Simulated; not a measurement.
## NiS2, response to strain

Take NiS₂ (space group Pnnm, No. 58; a = 4.523 Å, b = 5.488 Å, c = 3.481 Å; non-magnetic; a cell from a computed database, its experimental status unchecked) as the base. Axes: x, y, z lie along a, b, c of the conventional cell.

Strains are applied to the cell and any free atomic positions relax; under stress the whole cell relaxes.

The values are results of PBEsol (PAW, no spin-orbit coupling), not measurements.

Notes on the quantities. energy relative to the base: free energy F.

```json
[
 {"case": "base", "energy relative to the base": "0 meV/atom", "volume per atom": "14.40 Å³"},
 {"case": "isotropic strain −0.82 %", "energy relative to the base": "+3.6 meV/atom", "volume per atom": "14.05 Å³"},
 {"case": "isotropic strain +0.53 %", "energy relative to the base": "+1.4 meV/atom", "volume per atom": "14.63 Å³"},
 {"case": "uniaxial stress, 1 GPa tension along z", "energy relative to the base": "+0.4 meV/atom", "volume per atom": "14.45 Å³"},
 {"case": "uniaxial stress, 0.5 GPa compression along x", "energy relative to the base": "+0.1 meV/atom", "volume per atom": "14.38 Å³"}
]
```

Without a gap, meshes like the base's 10×9×13 leave anisotropic stresses uncertain by several tenths of a GPa, and small strain energies with them. Stability under load was not tested beyond the relaxation. Seeded moments were not kept for the base. The base started in P2_1 and relaxed to Pnnm at this level. The final runs are not spin-polarised. NiS2 has a high density of states at the Fermi level and may be magnetic at this level.
